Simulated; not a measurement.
Partial pair distribution functions of a relaxed model of amorphous Mo30N15, broadened by 0.06 Å; density 8.95 g/cm³. Calculation: PBE, scalar-relativistic without spin-orbit coupling (plane waves to 420 eV, PAW). The usual formal charges leave 135 electrons over, and the model is metallic: its bands overlap at the Fermi energy.

The cell was made by melting and quenching with the CHGNet potential and then relaxed with DFT. N atoms were pushed apart under 1.9 Å during the dynamics, to hinder bonds among them. The hot cell started wider than the set density and was brought back towards it in steps. It is the lowest in DFT energy of 2 quenches. It is a model cell: composition and starting density were chosen by hand, and all elements were melted together. No dispersion term was used. Its density started from a set value of 9.69 and ended at 8.95 g/cm³. Cooling (nominally 450 K/ps over its main leg) ran many orders faster than in experiment, which tends to leave more defects and strain. One small periodic cell is one sample of the glass; other quenches scatter about these values. Volume and shape were free in the relaxation. Stress components on the final sampling reach 0.5 GPa. On a 2×2×2 Γ-centred mesh force components of up to 0.58 eV/Å stay, since the relaxation ran on one k-point at (1/4, 1/4, 1/4).

```tsv
r (Å)	g Mo-Mo	g Mo-N	g N-N
1.80	0.00	0.00	0.00
1.90	0.00	0.38	0.00
2.00	0.00	3.73	0.00
2.10	0.00	7.36	0.00
2.20	0.00	4.71	0.00
2.30	0.00	1.22	0.00
2.40	0.07	0.56	0.07
2.50	0.30	0.37	0.73
2.60	1.22	0.07	1.15
2.70	2.54	0.02	1.77
2.80	3.61	0.10	2.74
2.90	3.38	0.16	2.99
3.00	2.63	0.21	2.16
3.10	2.05	0.16	1.46
3.20	1.28	0.36	0.88
3.30	1.05	0.52	0.47
3.40	0.74	1.01	1.03
3.50	0.56	1.51	1.24
3.60	0.31	1.19	1.41
3.70	0.27	0.91	1.29
3.80	0.36	1.12	1.15
3.90	0.32	1.24	1.12
4.00	0.51	1.15	1.29
4.10	0.72	0.83	1.27
```
